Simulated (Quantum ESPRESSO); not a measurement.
Short convergence ladders for a (111) slab of Pb (cut from a parent of space group no. 225; 2 atoms in the cell)

```
Pb
1.0
    3.48968     0.00000     0.00000
    1.74484     3.02215     0.00000
    0.00000     0.00000    16.84930
Pb
2
Direct
  0.66667   0.66667   0.41545
  0.00000   0.00000   0.58455
```

Base method: PBE, PseudoDojo standard norm-conserving (PBE) pseudopotentials (plane waves; Quantum ESPRESSO).

Base settings: ecutwfc = 65 Ry; occupations = smearing; smearing = gauss; degauss = 0.0073499 Ry; potentials = {Pb: Pb.upf}; K_POINTS = automatic 5 5 1 0 0 0; conv_thr = 1e-11 Ry; mixing_beta = 0.4.

The count of work is k-points × plane waves × bands × iterations; it is no time. Core times come from one kind of shared machine, to one figure; runs under 30 s give none.

**The vacuum**

The mesh stays at the base's, so the ladder's end is converged at best in this setting alone.

Only quantities that move along the ladder and can be compared are tabulated.

```tsv
vacuum between outermost atoms (Å)	free energy less the last step's (meV/atom)	largest difference of a force vector from the last step's (eV/Å)	count of work / last
3.0	-82.21	0.735	0.13
4.0	-209.82	1.275	0.14
5.0	-96.98	0.392	0.21
6.0	-40.63	0.115	0.23
7.0	-15.23	0.042	0.26
8.0	-5.30	0.015	0.27
10.0	-0.53	0.002	0.37
12.0	-0.05	0.000	0.37
14.0	0.00	0.000	0.45
17.0	0.00	0.000	0.49
20.0	0.01	0.000	0.61
25.0	-0.01	0.000	0.79
30.0	0.00	0.000	1.0
```

Smallest vacuum between outermost atoms (Å) that holds the forces within 0.005 eV/Å of the last step, with all finer ones: 10.0, at 0.37 of the last step's count of work; the step before is off by 0.015 eV/Å.

Smallest vacuum between outermost atoms (Å) that holds the free energy within 1 meV/atom of the last step, with all finer ones: 10.0, at 0.37 of the last step's count of work; the step before is off by 5.3 meV/atom.

**The k-point mesh**

Only quantities that move along the ladder and can be compared are tabulated.

```csv
K_POINTS,free energy less the last step's (meV/atom),largest difference of a force vector from the last step's (eV/Å),count of work / last
automatic 2 2 1 0 0 0,-1184.45,1.036,0.025
automatic 3 3 1 0 0 0,208.25,0.961,0.037
automatic 4 4 1 0 0 0,95.21,0.220,0.050
automatic 5 5 1 0 0 0,46.83,0.209,0.067
automatic 6 6 1 0 0 0,30.22,0.186,0.087
automatic 7 7 1 0 0 0,-9.72,0.084,0.10
automatic 8 8 1 0 0 0,-6.97,0.040,0.13
automatic 9 9 1 0 0 0,-13.96,0.202,0.15
automatic 11 11 1 0 0 0,5.46,0.054,0.22
automatic 13 13 1 0 0 0,-4.26,0.006,0.28
automatic 15 15 1 0 0 0,3.33,0.149,0.34
automatic 17 17 1 0 0 0,-1.61,0.001,0.41
automatic 20 20 1 0 0 0,-0.12,0.037,0.55
automatic 24 24 1 0 0 0,-1.78,0.032,0.76
automatic 28 28 1 0 0 0,0.00,0.000,1.0
```

Coarsest K_POINTS that holds the forces within 0.02 eV/Å: not settled: the last two steps still differ by 0.032 eV/Å, over half the tolerance, so the ladder does not show it.

Coarsest K_POINTS that holds the free energy within 5 meV/atom of the last step, with all finer ones: automatic 13 13 1 0 0 0, at 0.28 of the last step's count of work; the step before is off by 5.5 meV/atom.

**The plane-wave cutoff**

The mesh stays at the base's, so the ladder's end is converged at best in this setting alone.

Only quantities that move along the ladder and can be compared are tabulated.

```csv
ecutwfc,free energy less the last step's (meV/atom),count of work / last,core time / last (rough)
32 Ry,3396.17,0.094,–
39 Ry,419.62,0.12,–
46 Ry,32.29,0.17,–
55 Ry,1.99,0.26,0.2
65 Ry,0.75,0.29,0.2
78 Ry,0.40,0.49,0.4
98 Ry,0.11,0.54,0.5
130 Ry,0.00,1.0,1
```

Coarsest ecutwfc that holds the free energy within 0.5 meV/atom of the last step, with all finer ones: 78 Ry, at about 0.4 of the last step's time; the step before is off by 0.75 meV/atom.

On the base run: the starting cell has typed, rounded lattice constants, without a prior relaxation at this level. The slab is cut from that crystal, and its faces are unrelaxed. Its lattice was rescaled by up to half a per cent. Without a gap this mesh is coarse (it stands for a supercell whose shortest in-plane vector is 17 Å).

Left out of this page: 1 run of the series outside the window shown, repeating another row's setting, or not comparable.
